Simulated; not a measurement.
## Response to strain in Li

Start from Li in the bcc (W type) structure (space group Im-3m, No. 229; relaxed with 0.1 eV smearing).

```cif
data_Li2
_chemical_formula_sum 'Li2'
_space_group_name_H-M_alt 'Im-3m'
_space_group_IT_number 229
_space_group_name_Hall '-I 4 2 3'
_cell_length_a 3.43518
_cell_length_b 3.43518
_cell_length_c 3.43518
_cell_angle_alpha 90.000
_cell_angle_beta 90.000
_cell_angle_gamma 90.000
loop_
_atom_site_label
_atom_site_type_symbol
_atom_site_symmetry_multiplicity
_atom_site_Wyckoff_symbol
_atom_site_fract_x
_atom_site_fract_y
_atom_site_fract_z
_atom_site_occupancy
Li1 Li 2 a 0.00000 0.00000 0.00000 1
```
(The calculation used a cell of 1 atom; values per cell refer to that cell.)

Strains are applied to the cell and any free atomic positions relax.

Method: plane-wave PAW DFT at the PBE level (unnamed code 420 eV), no SOC.

Notes on the quantities. energy relative to the base: free energy F.

```tsv
isotropic strain (%)	energy relative to the base (meV/atom)
-3	7.7
-2.5	5.3
-2	?
-1	0.8
-0.5	0.2
0	0.0
1	0.7
1.5	1.7
2	3.0
```

Fit ΔE = Aε² + Bε³ (ε in %) to the rows shown and predict the withheld row.

Least squares on the printed values gives A = 0.790 and B = -0.022 meV/atom (largest residual 0.1 meV/atom); this predicts 3.3 meV/atom, and the run gives 3.4 meV/atom, in agreement.

Stability against distortions was not tested.
